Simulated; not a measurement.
Band offset of BeTe/ZnSe (001) on GaAs by the potential line-up, from a (001) superlattice of 11 double layers of BeTe and 9 of ZnSe (both in the zinc blende type), in-plane lattice that of GaAs; the cell holds Be11Te11Zn9Se9; its two interfaces are unlike, and offsets are their mean. Offsets are the edge of ZnSe less that of BeTe.

Levels used, each named beside its values: PBE (plane waves to 420 eV, PAW); HSE06 (plane waves to 420 eV, PAW). Geometries and values that name no level are of the first. No spin–orbit coupling; with elements this heavy it can move edges by tenths of an eV. Its k-point mesh 6×6×1, Fermi–Dirac width 0.01 eV. HSE06 ran on meshes of its own (5×5×4); its edges and gaps are taken over the mesh and over extra points off it, mostly where PBE has its edges.

| quantity (eV) | BeTe | ZnSe |
|---|---|---|
| valence edge over the bulk's mean potential (HSE06) | 0.446 | 0.733 |
| conduction edge over the same (HSE06) | 2.988 | 2.964 |

In the superlattice the mean electrostatic potential energy in ZnSe lies -1.013 eV against that in BeTe (PBE).

Problem. Work out the offsets and the type of alignment.

Solution. Valence: 0.733 − (0.446) + (-1.013) = -0.73 eV. Conduction: 2.964 − (2.988) + (-1.013) = -1.04 eV. The junction is type II (staggered).
